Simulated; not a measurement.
The parent structure is BaLiF₃ in the cubic perovskite structure (space group Pm-3m, No. 221; a = 3.958 Å; a cell from a computed database, its experimental status unchecked).

Modification: cell and atoms relaxed at a pressure of 0.3 GPa.

Levels (PAW): PBEsol (420 eV, no SOC); PBEsol+SOC (420 eV, with spin-orbit coupling).

The geometry is relaxed with PBEsol.

PBEsol valence-band top at Γ: 0.00, 0.00, 0.00 eV
PBEsol band gap: 6.62 eV
PBEsol pressure: 3.0 kbar

With PBEsol+SOC at the same geometry, the hole mass (degenerate bands, along [100]) is 1.1, 2.8 mₑ (at Γ); the valence-band top at Γ (three highest Kramers pairs, from the VBM) changes from 0.00, 0.00, 0.00 eV to 0.00, 0.00, -0.15 eV; the band gap decreases by 0.05 eV to 6.57 eV; the pressure stays 3.0 kbar. The threefold valence maximum splits by Δso ≈ 0.15 eV.

Single points use the geometry relaxed with PBEsol. The spin-orbit shifts are approximate. Load acts through the strain it causes; cell and atoms are relaxed under it. Effective masses come from finite differences of ±0.01 Å⁻¹. Whether these cells are dynamically stable was not tested. Many cubic perovskites are stable only at high temperature; tilts and polar distortions were not tested.
